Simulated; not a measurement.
A user runs the unnamed code on GaCuSe2 (I4_1/amd, 8 atoms in the cell) and asks whether the run is sound. The aim is a self-consistent single point with DFT, PBEsol, plane waves, PAW files made with PBE.

Cell that was meant: a = 6.5266 Å, b = 6.5266 Å, c = 6.5266 Å, α = 132.05°, β = 132.05°, γ = 70.15°.

Part of the input:

```yaml
  occupations:
    method: cold
    width: 0.272 eV
  max_iter: 40
  convergence:
    dr2_threshold: 1.0e-22 eV
output:
  forces: true
  eigenvalues: true
```

Output (repeated stretches shortened):

```
WARN dft: RAYON_NUM_THREADS=1 ignored (pool sized by the plan → 1); use --threads N
Pseudopotentials: kind: paw
   [... lines left out ...]
PAW frozen core: Se, regenerated for the run's functional, and the local potential with it
Initial density: superposition of atomic densities (chi_scale 0.1, normalization cell, long waves kept (reshape's long-wave potential 0.00 eV rms))
Initial wavefunctions: pseudopotential atomic-orbital guess
Eigensolver: davidson
Functional: x = pbesol(κ = 0.804, μ = 0.12345679012345678), c = pbesol(β = 0.046)
SCF iter   1: F=—  HF=-42363.720974 eV  |F-HF|=—  |Δ(HF+E_count)|=         —  Δρ=4.90e-2  dr2=2.81e0  ethr=3.10e-3  ⟨swp⟩=4.5  Hψ=7065  notcnv=0
all-band conjugate gradients solve this SCF's bands
preconditioner: auto → Kerker (q_TF=auto, 2.656 Å⁻¹)
SCF iter   2: F=—  HF=-42363.098406 eV  |F-HF|=—  |Δ(HF+E_count)|=   6.23e-1  S|Δr|=    0.00e0  Δρ=2.40e-2  dr2=7.72e-1  ethr=2.20e-3  ⟨swp⟩=2.0  Hψ=2882  notcnv=0  defer=156
   [... lines left out ...]
SCF iter  25: F=—  HF=-42362.815148 eV  |F-HF|=—  |Δ(HF+E_count)|=    0.00e0  S|Δr|=    0.00e0  Δρ=2.63e-12  dr2=1.07e-20  ethr=9.19e-19 (applied; sched 1.00e-12)  ⟨swp⟩=1.0  Hψ=2152  notcnv=0  defer=158
SCF iter  26: F=—  HF=-42362.815148 eV  |F-HF|=—  |Δ(HF+E_count)|=  1.46e-11  S|Δr|=    0.00e0  Δρ=4.09e-13  dr2=2.22e-22  ethr=9.19e-19 (applied; sched 1.00e-12)  ⟨swp⟩=1.0  Hψ=2152  notcnv=0  defer=158
SCF iter  27: F=-42362.815148 eV  HF=-42362.815148 eV  |F-HF|=0.00e0  |Δ(HF+E_count)|=    0.00e0  S|Δr|=    0.00e0  Δρ=1.62e-13  dr2=3.22e-23  ethr=1.00e-12  ⟨swp⟩=6.3  Hψ=5126  notcnv=0
SCF 1 converged in 27 iterations: F = -42362.815148 eV  dr2 = 3.22e-23
Stability not checked (fill_not_monotonic)
Free energy (F): -42362.815148 eV
Internal energy: -42362.824678 eV  (E = F + TS)
E sigma→0 (E₀):  -42362.818324 eV
Entropy (-TS):   0.009531 eV (1.191 meV/atom)
Fermi energy:    10.227513 eV
--- Forces (eV/Å), atoms counted from 1 ---
  atom   1  Ga    -0.00000000     0.00000000     0.00000000
  atom   2  Ga    -0.00000000     0.00000000     0.00000000
  atom   3  Cu     0.00000000     0.00000000     0.00000000
   [... lines left out ...]
  atom   8  Se     0.00000000     0.00000000     0.05829920
--- Stress (GPa, compression-positive) ---
       -4.463489       0.000000       0.000000
        0.000000      -4.463489       0.000000
        0.000000       0.000000      -4.059362
  P = ⅓ Tr σ = -4.3288 GPa (-43.288 kbar)
  The stress holds the Pulay correction. Without it, at fixed plane waves, as pw.x and ABINIT print it: P = -4.3785 GPa
```

Is anything amiss in this input, and did it matter?

The results can be used. The input holds a threshold far tighter than needed, beside a limit on iterations, which can do harm: each further decade of the residual costs iterations, and near the noise of double precision and of the grids the loop may never get there. Here it did none. The run converged in 27 iterations, and against the sound input the free energy is nearly the same (within 1 meV/atom), the pressure stays at -4.33 GPa and the largest force stays at 0.058 eV/Å. It cost iterations: the sound input took 11.

An input that runs soundly differs in these lines (not the only fix; some lines may just follow from the change or write a value another way):
```diff
-  max_iter: 40
-  convergence:
-    dr2_threshold: 1.0e-22 eV
```

With that input, the run converged in 11 iterations: free energy E − TS (on the zero of these files) -42362.8151 eV; Fermi level (on the code's own zero) 10.23 eV; pressure -4.33 GPa; largest force (vector length) 0.058 eV/Å (DFT, PBEsol, plane waves, PAW files made with PBE).

On the sound input: the starting cell comes from a database of computed structures (which also holds hypothetical and non-ambient phases and stackings), without a prior relaxation at this level. Its lattice was rescaled by a random factor within 2.5 % of one. Spin polarisation is off. With a pressure of about -4 GPa the cell is away from its equilibrium volume at this level. The unnamed code's pressure includes its estimate of the finite-basis (Pulay) stress. The run gives no clean gap (levels at the Fermi energy touch, overlap or are partly filled at this smearing), which alone does not show that the compound is a metal.

Keys are those of the unnamed code.
